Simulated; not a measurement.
**A computed series for CaTiO3: alloy series**

Consider CaTiO3 in the cubic perovskite structure (space group Pm-3m, No. 221; a model cell).

```yaml
crystal:
  lattice:
    - [3.84142, 0.00000, 0.00000]
    - [0.00000, 3.84142, 0.00000]
    - [0.00000, 0.00000, 3.84142]
  atoms:
    - { symbol: Ca, position: [0.00000, 0.00000, 0.00000] }
    - { symbol: Ti, position: [0.50000, 0.50000, 0.50000] }
    - { symbol: O, position: [0.00000, 0.50000, 0.50000] }
    - { symbol: O, position: [0.50000, 0.50000, 0.00000] }
    - { symbol: O, position: [0.50000, 0.00000, 0.50000] }
```

The other end (x = 1) is BaTiO$_{3}$ in the cubic perovskite structure (space group Pm-3m, No. 221): 12.52 Å³/atom, gap 1.82 eV; this end may not be an ambient phase.

Ba replaces a fraction x of Ca; each row is one arrangement (x, atoms in the cell, starting space group or random), fully relaxed.

Method: plane-wave PAW DFT at the PBEsol level (unnamed code 420 eV), no spin-orbit coupling, earlier PAW set.

```json
[
 {"case": "base", "mixing energy": "–", "volume per atom": "11.34 Å³", "band gap": "1.89 eV"},
 {"case": "x(Ba) = 0.5, 10 atoms, Fm-3m", "mixing energy": "…", "volume per atom": "…", "band gap": "1.85 eV"},
 {"case": "x(Ba) = 0.5, 10 atoms, P4/mmm (Ba and Ca in alternating layers)", "mixing energy": "+1 meV/atom", "volume per atom": "11.92 Å³", "band gap": "1.85 eV"},
 {"case": "x(Ba) = 0.5, 10 atoms, P4/mmm (Ba and Ca in alternating columns)", "mixing energy": "+9 meV/atom", "volume per atom": "11.93 Å³", "band gap": "1.84 eV"}
]
```

Problem. Estimate the withheld entries from the trend with the ordering of Ba and Ca (in Fm-3m they alternate along all three axes, as in rock salt).

Solution. 
- x(Ba) = 0.5, 10 atoms, Fm-3m, mixing energy: +16 meV/atom
- x(Ba) = 0.5, 10 atoms, Fm-3m, volume per atom: 11.96 Å³

These are small ordered cells, not random alloys; other orderings at the same x differ. Stability against distortions was not tested. The final runs are not spin-polarised. Many cubic perovskites are stable only at high temperature; tilts and polar distortions were not tested. This is not the structure that BaTiO3 has at room temperature and ambient pressure.
